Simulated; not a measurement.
Junctions of AlN and GaN (001), zinc blende type (AlN and GaN held in this type, which need not be the stable form), 6/6 superlattices on the lattice of AlN with an added in-plane strain; offsets are GaN less AlN, HSE06 edges on the PBE line-up. Strains without a usable line-up are left out.

Levels used, each named beside its values: PBE (plane waves to 420 eV, PAW); HSE06 (plane waves to 420 eV, PAW). Geometries and values that name no level are of the first. Spin–orbit coupling is left out; PBE gaps are too small against experiment. HSE06 ran on meshes of its own (7×7×5, 7×7×4, 6×6×5, 6×6×4); its edges and gaps are taken over the mesh and over extra points off it, mostly where PBE has its edges.

| lattice | added strain (%) | conduction offset (eV) |
|---|---|---|
| AlN | -2 | -0.45 |
| AlN | 0 | -0.67 |
| AlN | 1 | withheld |
| AlN | 2 | -0.74 |
| AlN | 3 | -0.78 |

Fit y = a + b x to the rows shown by least squares, with x the second column and y the third, and predict the withheld row.

The fit gives a = -0.612 and b = -0.0637, with a root-mean-square miss of 0.036 on the rows shown. At x = 1 it predicts -0.68; the run gives -0.70, a miss of +0.02.
